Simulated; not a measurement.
C on the 1x1 (101) surface of tetragonal HfO2 (a metastable polymorph) (cut with top plane O), one in a 2x1 cell, energies for each (46.0 Å²). Energies are against an atom of graphite, without zero-point or thermal terms; each row is named by its start (#2, #3: further inequivalent places of a kind).

Host crystal: tetragonal HfO2, with a band gap (PBE, scalar-relativistic without spin-orbit coupling).

Method: PBE (plane waves to 420 eV, PAW).

Set-up: 37 atoms, 7.6 Å thick at the start under the adsorbate (thin: gaps and levels are the slab's own); mesh 3x3x1; 0.01 eV smearing; dipole correction on; 16 atoms held, the rest relaxed; each run with such symmetry as its start has; spin-polarised, no spin-orbit, no U, no dispersion correction.

A negative adsorption energy means that the adsorbate is more stable on the surface than in its reference. Starts that drift may end in the same place. Each start was run once and all ended with two unpaired electrons; closed-shell states were not compared and may lie lower, so the energies and their order hold for this spin state. Heights count from the host atoms within 0.3 Å of the top one.

```csv
starting site,E_ads (eV),height (Å),nearest host atom (Å),bonded to,change of the vacuum step (eV),lateral drift (Å),moment (μB)
top O (the adsorbate paired with a surface O atom),3.58,-0.44,O 1.28,3 Hf + O,0.46,0.3,2.0
top O #2 (the adsorbate paired with a surface O atom),4.39,0.53,O 1.35,Hf + O,0.67,0.9,2.0
top Hf (the adsorbate paired with a surface O atom),3.89,-0.52,O 1.26,3 Hf + O,0.23,1.7,2.0
over Hf at depth 1.0 Å,6.44,0.88,O 2.17,Hf,0.30,1.1,2.0
over O at depth 1.5 Å (the adsorbate paired with a surface O atom),3.58,-0.44,O 1.28,3 Hf + O,0.46,1.8,2.0
hollow beside Hf (the adsorbate paired with a surface O atom),3.38,-0.43,O 1.29,3 Hf + O,0.52,1.5,2.0
hollow Hf-Hf-O-O-O over O at depth 1.8 Å,6.44,0.88,O 2.18,Hf,0.31,0.9,2.0
bridge Hf-O (span 2.0 Å) (the adsorbate paired with a surface O atom),3.59,-0.54,O 1.28,3 Hf + O,0.54,1.0,2.0
bridge O-O (span 4.0 Å) (the adsorbate paired with a surface O atom),3.97,0.36,O 1.33,Hf + O,0.60,1.5,2.0
```
